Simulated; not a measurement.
Consider Se (space group P3_121, No. 152; a = 4.5066 Å, c = 4.9888 Å; made of chains). Axes: x lies along a and z along c of the hexagonal cell.

Level of theory: plane-wave PAW DFT at the r2SCAN level (unnamed code 500 eV), without spin-orbit coupling, earlier PAW set.

Strains are applied to the cell and any free atomic positions relax; under biaxial strain the out-of-plane vector relaxes too.

One change was made to it. Results:

The band gap shrinks by 0.02 eV to 1.31 eV.

**Question.** What was done to the base?
(A) isotropic strain −1.55 %
(B) tensor shear ε_yz = −0.76 %
(C) isotropic strain +2.86 %
(D) biaxial strain +0.93 %, plane normal [001], relaxed out of plane
(E) isotropic strain +4.95 %

**Answer.** B, tensor shear ε_yz = −0.76 %. For comparison, the band gap in the other runs: isotropic strain +4.95 % gives 1.01 eV; biaxial strain +0.93 %, plane normal [001], relaxed out of plane gives 1.39 eV; isotropic strain −1.55 % gives 1.40 eV; isotropic strain +2.86 % gives 1.16 eV.

Whether these cells are dynamically stable was not tested. No dispersion term is included, though the crystal is made of layers, chains or molecules, so its spacings can come out too wide.
